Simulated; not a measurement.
Start of a relaxation of zinc blende GaAs, (110) cell, strained to GaP (held in plane at the lattice of GaP):

```yaml
crystal:
  lattice:
    - [3.89389, 0.00000, 0.00000]
    - [0.00000, 5.50491, 0.00000]
    - [0.00000, 0.00000, 4.18222]
  atoms:
    - { symbol: Ga, position: [0.00000, 0.00000, 0.00000] }
    - { symbol: As, position: [0.50000, 0.25000, 0.00000] }
    - { symbol: Ga, position: [0.50000, 0.50000, 0.50000] }
    - { symbol: As, position: [0.00000, 0.75000, 0.50000] }
```

The numbers are results of PBE (plane waves to 420 eV, PAW), not measurements. No spin–orbit coupling. Its k-point mesh 8×6×8, Fermi–Dirac width 0.01 eV.

Held fixed: cell quantities a, b, angles; free forces relaxed under 0.01 eV/Å.

Question: What does it relax into, and how much energy is released?

Answer: The energy falls by 0.037 eV, and the end has space group Imm2, which the start had and the run cannot lower.

```yaml
crystal:
  lattice:
    - [3.89389, 0.00000, 0.00000]
    - [0.00000, 5.50491, 0.00000]
    - [0.00000, 0.00000, 4.16795]
  atoms:
    - { symbol: Ga, position: [0.00000, 0.99461, 0.00000] }
    - { symbol: As, position: [0.50000, 0.25539, 0.00000] }
    - { symbol: Ga, position: [0.50000, 0.49461, 0.50000] }
    - { symbol: As, position: [0.00000, 0.75539, 0.50000] }
```
